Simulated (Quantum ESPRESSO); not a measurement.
Band structure of the (111) slab of WC (cut from a parent of space group no. 187; 14 atoms in the cell).

```
WC
1.0
    4.11120     0.00000     0.00000
    0.94516     4.00108     0.00000
    0.00000     0.00000    20.43180
W C
7 7
Direct
  0.45408   0.14984   0.32540
  0.84973   0.54548   0.38889
  0.24537   0.94112   0.45238
  0.64101   0.33676   0.51587
  0.03665   0.73240   0.57936
  0.43229   0.12805   0.64285
  0.82793   0.52369   0.70634
  0.92293   0.28535   0.29366
  0.31857   0.68099   0.35715
  0.71421   0.07663   0.42064
  0.10985   0.47228   0.48413
  0.50550   0.86792   0.54762
  0.90114   0.26356   0.61111
  0.29678   0.65920   0.67459
```

Method: PBE, SSSP 1.1.2 efficiency (PBE) pseudopotentials (plane waves; Quantum ESPRESSO).

Settings: ecutwfc = 45 Ry; ecutrho = 360 Ry; occupations = smearing; smearing = fermi-dirac; degauss = 0.0073499 Ry; mixing_mode = local-TF; potentials = {W: W_pbe_v1.2.uspp.F.UPF, C: C.pbe-n-kjpaw_psl.1.0.0.UPF}; K_POINTS = automatic 5 5 1 0 0 0; nbnd = 69; conv_thr = 1e-10 Ry; mixing_beta = 0.2.

The starting cell comes from a database of computed structures (which also holds hypothetical and non-ambient phases and stackings), without a prior relaxation at this level. The slab is cut from that crystal, and its faces are unrelaxed. Its lattice was rescaled in the plane by a random factor within 2.5 % of one. Spin-orbit coupling is off. Spin polarisation is off. The two faces of this cut differ, and no dipole correction was used.

Levels in eV from the Fermi level, bands 60 to 67:
```json
[
 {"point": "Γ", "60": "-1.08", "61": "-0.71", "62": "-0.33", "63": "-0.07", "64": "0.37", "65": "0.64", "66": "1.44", "67": "1.80"},
 {"point": "X", "60": "-1.09", "61": "-0.81", "62": "-0.61", "63": "-0.39", "64": "0.09", "65": "0.31", "66": "0.50", "67": "0.76"},
 {"point": "A1", "60": "-1.09", "61": "-0.81", "62": "-0.61", "63": "-0.39", "64": "0.09", "65": "0.31", "66": "0.50", "67": "0.76"},
 {"point": "Y", "60": "-1.07", "61": "-0.88", "62": "-0.62", "63": "-0.48", "64": "0.19", "65": "0.35", "66": "0.48", "67": "0.66"}
]
```

Bands cross the Fermi level along this path, so the cell is metallic at this level.
